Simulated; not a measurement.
Take NbAs (space group I4_1md, No. 109; relaxed with 0.1 eV smearing) as the base.

```cif
data_As2Nb2
_chemical_formula_sum 'Nb2 As2'
_space_group_name_H-M_alt 'P 1'
_space_group_IT_number 1
_cell_length_a 6.36753
_cell_length_b 6.36753
_cell_length_c 6.36753
_cell_angle_alpha 148.340
_cell_angle_beta 148.340
_cell_angle_gamma 45.383
loop_
_space_group_symop_operation_xyz
  'x, y, z'
loop_
_atom_site_label
_atom_site_type_symbol
_atom_site_fract_x
_atom_site_fract_y
_atom_site_fract_z
_atom_site_occupancy
Nb1 Nb 0.99889 0.99889 0.00000 1
Nb2 Nb 0.74889 0.24889 0.50000 1
As1 As 0.41711 0.41711 0.00000 1
As2 As 0.16711 0.66711 0.50000 1
```

Calculations: unnamed code, PBE, PAW, cutoff 420 eV, scalar-relativistic without spin-orbit coupling.

For the base:

```
Property    Value
--------  -------
Pressure  0.0 GPa
Band gap     zero
```

Modification: an isotropic linear strain of +4.36 %; the atoms relax in the strained cell.

What does the calculation give for the pressure, energy relative to the base and band gap after the change?

The pressure (mean of the normal stresses, compression positive) goes from zero to -15.6 GPa; the energy goes up by 133 meV/atom; the band gap stays zero.

No phonon test of stability was made. The final runs are not spin-polarised. NbAs is a known Weyl semimetal, so the zero gap of the base is a property of the material.
